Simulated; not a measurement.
**Thickness series in CdSe**

Take CdSe in the wurtzite structure (space group P6_3mc, No. 186; a = 4.383 Å, c = 7.154 Å) as the base. Axes: x lies along a and z along c of the hexagonal cell.

Free-standing slabs (4 atom(s) a layer) normal to the y axis with 15 Å of vacuum; in-plane cell held at bulk.

Level of theory: PBE, scalar-relativistic without spin-orbit coupling.

Notes on the quantities. excess energy per area of both faces: slab less bulk energy over the cell's area: twice a surface energy; layer's space group: with vacuum.

```csv
case,excess energy per area of both faces,change of the spacing d12 from its bulk value of 1.265 Å,layer's space group,band gap,thickness between the outermost nuclei
base,–,–,–,0.54 eV,–
1 layer,–,–,Pmn2_1 (No. 31),1.70 eV,1.89 Å
2 layers,0.47 J/m²,-20.0 %,Pmc2_1 (No. 26),1.34 eV,5.59 Å
3 layers,0.48 J/m²,-19.8 %,Pmn2_1 (No. 31),1.14 eV,9.34 Å
4 layers,0.48 J/m²,-19.8 %,Pmc2_1 (No. 26),1.01 eV,13.11 Å
```

The excess energy carries the mismatch between the slab's and the bulk's meshes. No phonon test of stability was made.
